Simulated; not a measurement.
Consider a 32-atom cell of (Al,Ga)As started in the zinc blende structure, site fractions Al 0.500, Ga 0.500, short-range order -0.04 in the first shell of the mixed sites (0 is random, a negative value favours unlike neighbours), space group P1 at the end. Its start:

```
CELL_PARAMETERS angstrom
     -5.74033     5.74032     5.74031
      5.74035    -5.74038     5.74039
      5.74031     5.74036    -5.74036
ATOMIC_POSITIONS crystal
  Ga 0.00029 0.25029 0.75008
  Ga 0.00020 0.50001 0.49996
  Al 0.99982 0.74995 0.24993
  Ga 0.25006 0.99974 0.74979
  Ga 0.00000 0.99994 0.00022
  Al 0.25019 0.25014 0.50021
  Al 0.24997 0.49991 0.24979
  Al 0.50006 0.74996 0.74998
  Al 0.24982 0.74992 0.99996
  Ga 0.49981 0.99977 0.49981
  Ga 0.49976 0.24972 0.24993
  Al 0.75001 0.50050 0.75047
  Al 0.49997 0.50036 0.99998
  Ga 0.74972 0.74996 0.49965
  Al 0.75001 0.99998 0.25010
  Ga 0.75021 0.24993 0.00024
  As 0.25056 0.50051 0.00067
  As 0.25039 0.75007 0.75048
  As 0.24955 0.00003 0.49959
  As 0.50001 0.25043 0.00006
  As 0.25002 0.25056 0.25039
  As 0.50008 0.49994 0.74998
  As 0.49959 0.74959 0.50009
  As 0.74950 0.99965 0.99997
  As 0.50016 0.99968 0.24960
  As 0.74994 0.25032 0.74989
  As 0.75011 0.50001 0.50049
  As 0.99994 0.74927 0.99980
  As 0.75007 0.75005 0.24951
  As 0.99995 0.99999 0.74998
  As 0.99978 0.24938 0.49942
  As 0.00045 0.50046 0.25000
```

The mixing enthalpy is taken against the end members in the zinc blende type, relaxed in the same cell and mesh.

Computed with PBE (plane waves to 420 eV, PAW). No spin–orbit coupling; PBE gaps are too small against experiment. Its k-point mesh 3×3×3, Fermi–Dirac width 0.01 eV.

```json
[
 {"end member": "AlAs", "weight": "0.500", "volume per atom (Å³)": "23.52", "PBE gap (eV)": "1.51"},
 {"end member": "GaAs", "weight": "0.500", "volume per atom (Å³)": "23.70", "PBE gap (eV)": "0.16"}
]
```

Problem. Predict the alloy's volume, bond lengths, mixing enthalpy and gap.

Solution. The volume per atom is 23.60 Å³. The As–Ga bonds comes out as 2.488 Å on average, from 2.486 to 2.492 (32) and the Al–As bonds comes out as 2.480 Å on average, from 2.478 to 2.482 (32). The mixing enthalpy per site of the mixed sublattice comes out as 6 meV. The departure of the mean lattice parameter from Vegard's line is under 0.15 %, inside the noise of the relaxations. The PBE gap over the mesh and listed points off it is 0.93 eV.
